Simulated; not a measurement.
Band offsets of HgS less MgSe at a (001) junction, both in the zinc blende type (MgSe and HgS held in this type, which need not be the stable form) on the lattice of MgSe, plain interfaces, from a 6/6 superlattice relaxed at PBE. Every level ran on that geometry; hybrids on coarser meshes.

Levels used, each named beside its values: PBE (plane waves to 420 eV, PAW); HSE06 (plane waves to 420 eV, PAW); HSE06 with spin-orbit coupling (plane waves to 420 eV, PAW). Geometries and values that name no level are of the first. Values not marked SOC have no spin–orbit coupling. Its k-point mesh 7×7×1, Fermi–Dirac width 0.01 eV. HSE06 ran on meshes of its own (5×5×4, 4×4×1, 4×4×3); its edges and gaps are taken over the mesh and over extra points off it, mostly where PBE has its edges.

```json
[
 {"level": "HSE06", "valence offset (eV)": "+0.85", "conduction offset (eV)": "-2.35", "alignment": "–"},
 {"level": "HSE06+SOC", "valence offset (eV)": "+0.77", "conduction offset (eV)": "-2.31", "alignment": "type I"}
]
```
